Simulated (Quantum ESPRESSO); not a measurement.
# A self-consistent single point of Bi3Au (Pm-3m, 4 atoms in the cell) with Quantum ESPRESSO

Method of the run: PBEsol, PseudoDojo standard norm-conserving (PBESOL) pseudopotentials (plane waves; Quantum ESPRESSO 7.5).

Input:

```fortran
&control
   calculation = 'scf'
   outdir = './tmp/'
   pseudo_dir = './'
   tprnfor = .true.
   tstress = .true.
/
&system
   ibrav = 0
   nat = 4
   ntyp = 2
   ecutwfc = 80
   occupations = 'smearing'
   smearing = 'fd'
   degauss = 0.0073499
/
&electrons
   conv_thr = 1e-10
   mixing_beta = 0.7
/
ATOMIC_SPECIES
Bi   208.9804  Bi.upf
Au   196.9666  Au.upf
ATOMIC_POSITIONS bohr
Bi    0.0000000000    4.5602965326    4.5602965326
Bi    4.5602965326    0.0000000000    4.5602965326
Bi    4.5602965326    4.5602965326    0.0000000000
Au    0.0000000000    0.0000000000    0.0000000000
K_POINTS automatic
5 5 5  0 0 0
CELL_PARAMETERS angstrom
   4.8264100000     0.0000000000     0.0000000000
   0.0000000000     4.8264100000     0.0000000000
   0.0000000000     0.0000000000     4.8264100000
```

The program printed (abridged):

```
     Message from routine setup:
     using ibrav=0 with symmetry is DISCOURAGED, use correct ibrav instead
     G-vector sticks info
     --------------------
     sticks:   dense  smooth     PW     G-vecs:    dense   smooth      PW
     Sum        2109    2109    593                73223    73223   10827

     bravais-lattice index     =            0
     lattice parameter (alat)  =       9.1206  a.u.
     unit-cell volume          =     758.6985 (a.u.)^3
     number of atoms/cell      =            4
     number of atomic types    =            2
     number of electrons       =        64.00
     number of Kohn-Sham states=           38
     kinetic-energy cutoff     =      80.0000  Ry
     charge density cutoff     =     320.0000  Ry
     scf convergence threshold =      1.0E-10
     mixing beta               =       0.7000
     number of iterations used =            8  plain     mixing
     Exchange-correlation= PBESOL
                           (   1   4  10   8   0   0   0)

     crystal axes: (cart. coord. in units of alat)
               a(1) = (   1.000000   0.000000   0.000000 )
               a(2) = (   0.000000   1.000000   0.000000 )
               a(3) = (   0.000000   0.000000   1.000000 )

     reciprocal axes: (cart. coord. in units 2 pi/alat)
               b(1) = (  1.000000  0.000000  0.000000 )
               b(2) = (  0.000000  1.000000  0.000000 )
               b(3) = (  0.000000  0.000000  1.000000 )

     ./Bi.upf
     Pseudo is Norm-conserving + core correction, Zval = 15.0
     Using radial grid of 1474 points,  8 beta functions with:

     ./Au.upf
     Pseudo is Norm-conserving + core correction, Zval = 19.0
     Using radial grid of 1340 points,  7 beta functions with:

     atomic species   valence    mass     pseudopotential
     Bi               15.00   208.98040     Bi( 1.00)
     Au               19.00   196.96660     Au( 1.00)

     48 Sym. Ops., with inversion, found

   Cartesian axes

     site n.     atom                  positions (alat units)
         1        Bi     tau(   1) = (   0.0000000   0.5000000   0.5000000  )
         2        Bi     tau(   2) = (   0.5000000   0.0000000   0.5000000  )
         3        Bi     tau(   3) = (   0.5000000   0.5000000   0.0000000  )
         4        Au     tau(   4) = (   0.0000000   0.0000000   0.0000000  )

     number of k points=    10  Fermi-Dirac smearing, width (Ry)=  0.0073
                       cart. coord. in units 2pi/alat
        k(    1) = (   0.0000000   0.0000000   0.0000000), wk =   0.0160000
        k(    2) = (   0.0000000   0.0000000   0.2000000), wk =   0.0960000
        k(    3) = (   0.0000000   0.0000000   0.4000000), wk =   0.0960000
   [... 7 lines left out ...]

     Dense  grid:    73223 G-vectors     FFT dimensions: (  54,  54,  54)

     Initial potential from superposition of free atoms

     starting charge      63.9976, renormalised to      64.0000

     Self-consistent Calculation

     iteration #  1     ecut=    80.00 Ry     beta= 0.70
     Davidson diagonalization with overlap
     ethr =  1.00E-02,  avg # of iterations =  3.1

     Threshold (ethr) on eigenvalues was too large:
     Diagonalizing with lowered threshold

     Davidson diagonalization with overlap
     ethr =  1.23E-04,  avg # of iterations =  3.2

     total energy              =    -784.83860396 Ry
     estimated scf accuracy    <       0.08581636 Ry

     iteration #  2     ecut=    80.00 Ry     beta= 0.70
     Davidson diagonalization with overlap
     ethr =  1.34E-04,  avg # of iterations =  2.7

     total energy              =    -784.84354365 Ry
     estimated scf accuracy    <       0.17845704 Ry

     iteration #  3     ecut=    80.00 Ry     beta= 0.70
     Davidson diagonalization with overlap
     ethr =  1.34E-04,  avg # of iterations =  2.0

     total energy              =    -784.87857438 Ry
     estimated scf accuracy    <       0.00250637 Ry

   [... 5 blocks of this kind left out ...]

     iteration #  9     ecut=    80.00 Ry     beta= 0.70
     Davidson diagonalization with overlap
     ethr =  6.01E-12,  avg # of iterations =  2.8

     total energy              =    -784.87921962 Ry
     estimated scf accuracy    <          3.3E-10 Ry

     iteration # 10     ecut=    80.00 Ry     beta= 0.70
     Davidson diagonalization with overlap
     ethr =  5.21E-13,  avg # of iterations =  2.4

     End of self-consistent calculation

          k = 0.0000 0.0000 0.0000 (  9093 PWs)   bands (ev):

   -92.4782 -43.7719 -43.7719 -43.7719 -10.3509 -10.3509 -10.3509 -10.3113
   -10.2615 -10.2615 -10.1819 -10.1819 -10.1819 -10.1357 -10.1357 -10.1020
   -10.0609 -10.0609 -10.0609  -0.6630   3.3152   3.3152   8.7945   8.7945
     8.7945   9.1772   9.1772   9.1772   9.2912   9.2912  10.8681  13.6342
    13.6342  13.6342  15.4112  15.4112  15.4112  18.2318

          k = 0.0000 0.0000 0.2000 (  9146 PWs)   bands (ev):

   -92.4782 -43.7719 -43.7719 -43.7719 -10.3478 -10.3252 -10.3252 -10.2959
   -10.2598 -10.2477 -10.1850 -10.1823 -10.1823 -10.1490 -10.1353 -10.1145
   -10.0889 -10.0889 -10.0609  -0.4365   2.7234   3.3688   8.5980   8.5980
     8.8114   9.0627   9.1785   9.3997   9.6244   9.6244  11.8335  13.2868
    13.2868  13.4738  14.2914  15.1362  15.1362  18.8455

   [... 8 blocks of this kind left out ...]

     the Fermi energy is    12.7989 ev

!    total energy              =    -784.87921962 Ry
     estimated scf accuracy    <          2.2E-12 Ry
     smearing contrib. (-TS)   =      -0.00647316 Ry
     internal energy E=F+TS    =    -784.87274646 Ry

     The total energy is F=E-TS. E is the sum of the following terms:
     one-electron contribution =    -250.86184986 Ry
     hartree contribution      =     161.21419141 Ry
     xc contribution           =    -177.50041358 Ry
     ewald contribution        =    -517.72467443 Ry

     convergence has been achieved in  10 iterations

     Forces acting on atoms (cartesian axes, Ry/au):

     atom    1 type  1   force =     0.00000000    0.00000000    0.00000000
   [... zero for the other atoms too ...]

     Total force =     0.000000     Total SCF correction =     0.000000

          total   stress  (Ry/bohr**3)                   (kbar)     P=      -31.12
  -0.00021157   0.00000000   0.00000000          -31.12        0.00        0.00
   0.00000000  -0.00021157   0.00000000            0.00      -31.12        0.00
   0.00000000   0.00000000  -0.00021157            0.00        0.00      -31.12

   JOB DONE.
```

The run converged in 10 iterations.

The starting cell comes from a database of computed structures (which also holds hypothetical and non-ambient phases and stackings), without a prior relaxation at this level. With a pressure of about -3 GPa the cell is away from its equilibrium volume at this level.

Cost on one core of a shared machine: roughly 50 s.
